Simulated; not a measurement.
Start from AlN in the zinc blende structure (space group F-43m, No. 216; a = 4.3777 Å).

Levels (PAW): PBEsol (420 eV, scalar-relativistic without spin-orbit coupling); HSE06 (420 eV, no spin-orbit coupling).

Its gap is 3.19 eV with PBEsol and 4.55 eV with HSE06.

Now apply this change: Ga replaces 25.0 % of the Al, ordered in a cell of 8 atoms (starting symmetry R3m) and fully relaxed.

With PBEsol the gap becomes 2.89 eV.

If the HSE06 correction stayed the same, what would the HSE06 gap be, and what does the HSE06 run give?

A rigid correction of +1.36 eV gives 4.25 eV. The HSE06 run gives 4.16 eV, so the correction itself changes by -0.09 eV.

Single points use the geometry relaxed with PBEsol. HSE06 gaps are upper bounds (no full band path). Each cell is one ordered arrangement of few atoms, which overstates ordering effects compared with a random alloy. No phonon test of stability was made. This is not the structure that AlN has at room temperature and ambient pressure. This is not the structure that GaN has at room temperature and ambient pressure.
